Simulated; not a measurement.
BP under a change: uniaxial strain ε_zz = +0.50 %

The parent structure is BP in the zinc blende structure (space group F-43m, No. 216; a = 4.5366 Å). Axes: x, y, z lie along the cube axes.

It is then changed as follows: the cell is stretched by 0.50 % along z with no lateral relaxation, atoms relaxed at fixed cell.

Calculations: r2SCAN (PAW, no SOC). Γ-centred 12×12×12 mesh, Fermi–Dirac width 0.05 eV.

```json
[
 {"quantity": "volume per atom", "base": "11.67 Å³", "changed": "11.73 Å³", "shift": "+0.06 Å³"},
 {"quantity": "space group", "base": "F-43m (No. 216)", "changed": "I-4m2 (No. 119)", "shift": "–"},
 {"quantity": "shortest interatomic distance", "base": "1.964 Å", "changed": "1.968 Å", "shift": "+0.0033 Å"},
 {"quantity": "energy relative to the base (free energy F)", "base": "0 meV/atom", "changed": "+0.3 meV/atom", "shift": "+0.3 meV/atom"},
 {"quantity": "pressure (mean of the normal stresses, compression positive)", "base": "0.00 GPa", "changed": "-0.84 GPa", "shift": "-0.84 GPa"},
 {"quantity": "band gap", "base": "1.41 eV", "changed": "1.38 eV", "shift": "-0.03 eV"},
 {"quantity": "gap character", "base": "–", "changed": "indirect, Γ → k = (0, 0.417, 0.417) in the run's primitive reciprocal basis", "shift": "–"},
 {"quantity": "smallest direct gap", "base": "3.60 eV", "changed": "3.57 eV", "shift": "-0.03 eV"},
 {"quantity": "electron mass", "base": "1.3 mₑ along k, 0.22 mₑ across (off the special points)", "changed": "1.3 mₑ along k, 0.22 mₑ across (off the special points)", "shift": "–"},
 {"quantity": "valence-band top at Γ (three highest levels, from the VBM)", "base": "0.00, 0.00, 0.00 eV", "changed": "0.00, 0.00, -0.05 eV", "shift": "–"},
 {"quantity": "valley order (the lowest conduction-band minima on the path, energy above the VBM, named in the base's zone)", "base": "a point along ⟨100⟩, about 1.2 Å⁻¹ from Γ 1.41 eV", "changed": "a point along [010], about 1.1 Å⁻¹ from Γ 1.39 eV; a point along [001], about 1.1 Å⁻¹ from Γ 1.46 eV", "shift": "–"},
 {"quantity": "stress (xx, yy, zz, yz, xz, xy; compression positive)", "base": "–", "changed": "(-0.36, -0.36, -1.80, 0.00, 0.00, 0.00) GPa", "shift": "–"}
]
```

Final structure:

```
CELL_PARAMETERS angstrom
      0.00000     2.26828     2.27962
      2.26828     0.00000     2.27962
      2.26828     2.26828     0.00000
ATOMIC_POSITIONS crystal
  B  0.00000 0.00000 0.00000
  P  0.25000 0.25000 0.25000
```

Cost of the whole job for the changed cell (relaxation, final SCF and bands): around 30 core-seconds (rough).

Valley positions and energies are read at the sampled points of the band path, which is coarser for the changed cell: the apparent move from 1.2 to 1.1 Å⁻¹ and the 1.39 eV beside the gap of 1.38 eV come from this sampling, not from the strain. Masses are band curvatures over ±0.01 Å⁻¹ around the edge. Along k means along the line from Γ to the band edge. Whether these cells are dynamically stable was not tested. k-point labels follow each cell's own Brillouin zone.
